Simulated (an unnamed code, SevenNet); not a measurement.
For GaSe (P-6m2, No. 187), the machine-learned potential SevenNet-0 (trained on PBE and PBE+U data) gives:

```
Quantity              Result
------------------  --------
lattice constant a   3.821 Å
c axis length       17.393 Å
```

Problem. What does r²SCAN+rVV10 (PAW; the unnamed code) give for the same quantities?

Solution. 
- lattice constant a: 3.755 Å (shrinks by 1.7 %)
- lattice parameter c: 16.064 Å (falls by 7.6 %)

Changes are worked out from the printed values.

Unless a cell is named, each level is at its own relaxed cell (SevenNet-0 27.49, r²SCAN+rVV10 24.53 Å³/atom).

The unnamed code's density-functional and Hartree–Fock values are scalar-relativistic unless marked +SOC, with PAW data made under PBE.
